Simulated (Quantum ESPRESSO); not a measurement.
Worked example: self-consistent single point of BP (P1, 2 atoms in the cell) in Quantum ESPRESSO.

Method of the run: PBE, GBRV 1.5 ultrasoft (PBE) pseudopotentials (plane waves; Quantum ESPRESSO).

The change in words: lattice scaled by 1.03; ecutwfc: 40 Ry → 24 Ry; ecutrho: 200 Ry → 120 Ry. Reference geometry:
```yaml
crystal:
  lattice:
    - [0.00000, 2.26607, 2.26607]
    - [2.26607, 0.00000, 2.26607]
    - [2.26607, 2.26607, 0.00000]
  atoms:
    - { symbol: B, position: [0.00570, 0.99750, 0.99342] }
    - { symbol: P, position: [0.24430, 0.25250, 0.25658] }
```

Reference input (self-consistent single point, DFT, PBE, plane waves, GBRV 1.5 ultrasoft (PBE) pseudopotentials): ecutwfc = 40 Ry; ecutrho = 200 Ry; occupations = smearing; smearing = gauss; degauss = 0.0036749 Ry; potentials = {B: b_pbe_v1.4.uspp.F.UPF, P: p_pbe_v1.5.uspp.F.UPF}; K_POINTS = automatic 10 10 10 0 0 0; conv_thr = 1e-10 Ry; mixing_beta = 0.4. This run's input differs from it in these lines:

```diff
@@ -12,4 +12,4 @@
   ntyp = 2
-  ecutwfc = 40
-  ecutrho = 200
+  ecutwfc = 24
+  ecutrho = 120
   occupations = 'smearing'
@@ -26,5 +26,5 @@
 CELL_PARAMETERS angstrom
-   0.0000000000     2.2660700000     2.2660700000
-   2.2660700000     0.0000000000     2.2660700000
-   2.2660700000     2.2660700000     0.0000000000
+   0.0000000000     2.3340520000     2.3340520000
+   2.3340520000     0.0000000000     2.3340520000
+   2.3340520000     2.3340520000     0.0000000000
 ATOMIC_POSITIONS crystal
```

Output (repeated stretches shortened):

```
     Self-consistent Calculation

     iteration #  1     ecut=    24.00 Ry     beta= 0.40

     total energy              =     -21.95021224 Ry
     estimated scf accuracy    <       0.12434420 Ry

     iteration #  2     ecut=    24.00 Ry     beta= 0.40

     total energy              =     -21.95994469 Ry
     estimated scf accuracy    <       0.01516580 Ry

     iteration #  3     ecut=    24.00 Ry     beta= 0.40

     total energy              =     -21.95990384 Ry
     estimated scf accuracy    <       0.00293493 Ry

   [... 5 blocks of this kind left out ...]

     iteration #  9     ecut=    24.00 Ry     beta= 0.40

     total energy              =     -21.96014265 Ry
     estimated scf accuracy    <          5.9E-10 Ry

     iteration # 10     ecut=    24.00 Ry     beta= 0.40
     End of self-consistent calculation

     Number of k-points >= 100: set verbosity='high' to print the bands.

     the Fermi energy is     8.9853 ev

!    total energy              =     -21.96014265 Ry
     estimated scf accuracy    <          9.8E-11 Ry
     smearing contrib. (-TS)   =      -0.00000000 Ry
     internal energy E=F+TS    =     -21.96014265 Ry

     convergence has been achieved in  10 iterations

     Forces acting on atoms (cartesian axes, Ry/au):

     atom    1 type  1   force =     0.02658007    0.00368376   -0.00965728
     atom    2 type  2   force =    -0.02658007   -0.00368376    0.00965728

     Total force =     0.040332     Total SCF correction =     0.000000

          total   stress  (Ry/bohr**3)                   (kbar)     P=     -132.09
  -0.00090292   0.00002680  -0.00001339         -132.82        3.94       -1.97
   0.00002680  -0.00089496  -0.00007132            3.94     -131.65      -10.49
  -0.00001339  -0.00007132  -0.00089589           -1.97      -10.49     -131.79

   JOB DONE.
```

The run converged in 10 iterations. Against the reference run the free energy rises by 80.8 meV/atom, the pressure goes from 1.73 to -13.21 GPa, the largest force goes from 0.851 to 0.733 eV/Å and the gap on the mesh goes from 0.900 to 1.014 eV. These differences mix the stretch with the error of the smaller basis at 24 Ry, so the energy rise and the pressure change are not the effect of the strain alone.

The starting cell comes from a database of computed structures (which also holds hypothetical and non-ambient phases and stackings), without a prior relaxation at this level. Its atoms were displaced at random from the sites of space group no. 216. For this run, on top of that: lattice scaled by 1.03.
